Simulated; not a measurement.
**ZnS (R3m, No. 160, 36 atoms in the cell; start mp-1202959; a measured phase of this formula has another space group)**

Method: PBEsol (plane waves, PAW).

Run with plane-wave cutoff 520 eV, 8×8×8 k mesh, Fermi–Dirac smearing 0.01 eV, scalar-relativistic PAW data made under PBE.

Cell (relaxed at this level):

ZnS is taken in the trigonal space group R3m, hexagonal axes (No. 160), Pearson symbol hR36. Cell: a = b = 3.786 Å, c = 167.130 Å, α = β = 90.00°, γ = 120.00°. Zn1 on 3a has 4 S at 2.319 Å (tetrahedral). Zn2 on 3a is coordinated by 4 S at 2.319 Å (tetrahedral). Zn3 on 3a sees 4 S at 2.319 Å (tetrahedral). Zn4 on 3a sees 4 S at 2.320–2.324 Å (tetrahedral). Zn5 on 3a is coordinated by 4 S at 2.319 Å (tetrahedral). Zn6 on 3a sees 4 S at 2.320–2.324 Å (tetrahedral). Zn7 on 3a sees 4 S at 2.319 Å (tetrahedral). Zn8 on 3a is surrounded by 4 S at 2.320–2.324 Å (tetrahedral). 28 further independent sites are not listed. (Neighbours: up to the widest gap in distance over summed covalent radii, below 1.35, at either atom; cation-cation and far metal-metal contacts left out.)
(The calculation used a cell of 36 atoms; values per cell refer to that cell.)

- band gap: 2.10 eV (on the SCF k mesh)

Note: the relaxation could not lower the start's symmetry, so the cell can be a saddle point above a distorted one.

The computed numbers hold no vibrational or temperature effects.

A start named mp-… is a Materials Project structure, which need not be a measured phase.
